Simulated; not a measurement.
Band offset of AlP/ZnSe (001) on AlP by the potential line-up, from a (001) superlattice of 6 double layers of AlP and 6 of ZnSe (both in the zinc blende type), in-plane lattice that of AlP; at each interface one plane holds the two anions half and half, in a 2x1 pattern; the cell holds Se12P12Al12Zn12. Offsets are the edge of ZnSe less that of AlP.

Values marked by level come from PBE (plane waves to 420 eV, PAW); HSE06 (plane waves to 420 eV, PAW). Geometries and values that name no level are of the first. No spin–orbit coupling; PBE gaps are too small against experiment. Its k-point mesh 3×6×1, Fermi–Dirac width 0.01 eV. HSE06 ran on meshes of its own (5×5×4); its edges and gaps are taken over the mesh and over extra points off it, mostly where PBE has its edges.

```json
[
 {"quantity (eV)": "valence edge over the bulk's mean potential (HSE06)", "AlP": "2.187", "ZnSe": "1.160"},
 {"quantity (eV)": "conduction edge over the same (HSE06)", "AlP": "4.504", "ZnSe": "3.431"}
]
```

In the superlattice the mean electrostatic potential energy in ZnSe lies +1.360 eV against that in AlP (PBE).

Problem. Work out the offsets and the type of alignment.

Solution. Valence: 1.160 − (2.187) + (+1.360) = +0.333 eV. Conduction: 3.431 − (4.504) + (+1.360) = +0.287 eV. The junction is type II (staggered).
